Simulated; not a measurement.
## Si$_{15}$B: finite-temperature simulation (1670 K)

System: composition Si15B, cell Si60B4, brought to this temperature after a much hotter stage, at a temperature that wasn't checked against the liquidus, so perhaps supercooled [in the run: it was liquid; mean temperature 1782 K (target 1670 K); density 2.48 g/cm³].

Computed with PBE (plane waves, PAW).

```yaml
number_of_atoms: 64
time_step: 1.5 fs; target pressure 0 GPa
sampled_time: 6.5 ps (NVE); in preparation the cell's shape was held
plane_wave_cutoff: 420 eV
k-points: one point, (1/4, 1/4, 1/4)
Fermi-Dirac width: 0.144 eV
spin: not polarised; no spin-orbit coupling
```

mean temperature: 1782 ± 12 K
mean pressure: 0.02 ± 0.13 GPa
volume per atom: 18.1 Å³
density: 2.48 g/cm³
first peak of g(B-B): 1.66 Å, height 13.5
first minimum of g(B-B): near 2.4 Å
first peak of g(B-Si): 2.05 Å, height 3.2
first peak of g(Si-Si): 2.47 Å, height 2.1
B neighbours of each B (within 2.38 Å; Si neighbours not counted; only four B atoms in the cell): 0.6 (0-fold 50 %, 1-fold 45 %, 2-fold 6 %)
state: all species diffuse (liquid)
diffusion coefficient of Si (no finite-size correction): 21 × 10⁻⁵ cm²/s (± 1)
mean frequency of the atoms' velocity spectrum (diffusive motion included): 5.6 THz

Preparation at the same level, by Langevin dynamics: ease 0.10 ps at 1420 K; melt 0.56 ps at 2839 K, volume free at 4 GPa; cool 0.25 ps from 2839 to 1920 K (3700 K/ps); cool 0.69 ps from 1920 to 1670 K (360 K/ps), volume free; settle 1.70 ps at 1670 K, volume free; hold 0.38 ps at 1670 K. The solute's share, one atom in sixteen, is far above doping levels in devices. Atoms moved only 3.2 Å² (mean square) in the hot stage, so mixing may be incomplete. On the run's last frame a denser k-mesh moved the forces by 0.108 eV/Å rms, the static pressure by 0.21 GPa and the free energy by 7 meV/atom, which is about how far such values are converged. Warnings of the run: stress scf threshold loose, symmetry auto disabled.

The cell is small and the run short, so the averages carry size and sampling errors.
